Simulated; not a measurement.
Terminations of the (110) surface of silicon, measured from the surface 'H on every dangling bond'. Atoms come from or go to: B: alpha boron, C: graphite, Cl: ½ Cl2(g), Ge: germanium, H: ½ H2(g), O: ½ O2(g), Si: silicon. ΔE is the energy of forming the row's surface from that one (negative: more stable at these reservoirs); the vacuum level's shift is aligned on the shared bottom. No zero-point or thermal terms. These are constructed structures in small cells; real faces may alloy, dewet or reconstruct in larger ones, and not all known structures of the face are among them. Slabs of about 16 Å, Fermi-Dirac smearing of 0.025 eV. Bottom of the slabs: built like the top, H on every dangling bond, free. Relaxed from the named starts with such symmetry as they have, on meshes of like density; energies extrapolated to zero smearing; spin only where a row says so; no spin-orbit coupling, no U. Brackets mark spin-polarised runs, whose order is one that fits the cell. Where a second, spin-polarised start was run, the lower counts. A dash marks a value that is undefined for that row (no clear gap, or no work function of a gapped slab) or was not read reliably on its mesh.

All values below come from PBE (plane waves to 420 eV, PAW).

```csv
surface,atoms added per 1x1,ΔE per 1x1 (eV),shift of the vacuum level (eV),work function (eV)
"Ge on one of 2 atoms under the surface, H on every dangling bond","+1 Ge, -1 Si",0.07,-0.03,–
"B on one of 2 surface atoms (three bonds, no cap there), H on every dangling bond elsewhere","+1 B, -1 H, -1 Si",…,0.19,–
"Ge on one of 2 atoms of the third shell, no caps (like top atoms buckled by 0.7 Å)","+1 Ge, -2 H, -1 Si",1.86,0.47,–
"H on 1 of 2 dangling bonds, none on a one-bond Si at depth 0.0 Å [spin, 1.0 μB a cell]",-1 H,1.11,0.13,–
"no caps, top atoms held level by symmetry (not free to buckle) [spin, 0.9 μB a cell]",-2 H,2.15,0.41,4.74
"Ge on all surface atoms, H on every dangling bond","+2 Ge, -2 Si",0.35,-0.01,–
"C on one of 2 surface atoms, H on every dangling bond","+1 C, -1 Si",0.86,-0.45,–
"Cl on a one-bond Si at depth 0.0 Å, H on the other 1 dangling bonds","+1 Cl, -1 H",…,0.82,–
"C on one of 2 surface atoms, no caps (1 C–Si bonds formed)","+1 C, -2 H, -1 Si",3.22,0.16,–
"C on one of 2 atoms under the surface, H on every dangling bond (like top atoms buckled by 0.4 Å)","+1 C, -1 Si",1.58,0.17,–
OH on every dangling bond,+2 O,-6.26,0.80,–
"B on one of 2 surface atoms (three bonds, no cap there), Cl on every dangling bond elsewhere","+1 B, +1 Cl, -2 H, -1 Si",-0.07,1.14,–
```

### Question
Some entries are withheld; supply them.

### Answer

- B on one of 2 surface atoms (three bonds, no cap there), H on every dangling bond elsewhere, ΔE per 1x1 (eV): 1.52
- Cl on a one-bond Si at depth 0.0 Å, H on the other 1 dangling bonds, ΔE per 1x1 (eV): -1.52
